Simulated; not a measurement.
**PbO: response to strain**

Take PbO (space group P4/nmm, No. 129; a = 3.970 Å, c = 4.705 Å) as the base.

Strains are applied to the cell and any free atomic positions relax.

Computed with PBEsol-D3(BJ), no spin-orbit coupling.

Notes on the quantities. pressure: mean of the normal stresses, compression positive.

| isotropic strain (%) | pressure (GPa) |
|---|---|
| 0 | 0.0 |
| 0.6 | -0.9 |
| 1.2 | -1.6 |
| 1.8 | ? |
| 2.4 | -2.9 |
| 3 | -3.5 |

Q: Fit P = P₀ − Bδ + Cδ² with δ = (1 + ε)³ − 1 to the rows shown and predict the withheld row.

A: Least squares on the printed values gives P₀ = 0.0 GPa, B = 47.6 GPa (at held cell shape), C = 111 GPa (largest residual 0.0 GPa); this predicts -2.3 GPa, and the run gives -2.3 GPa, in agreement.

Stability against distortions was not tested.
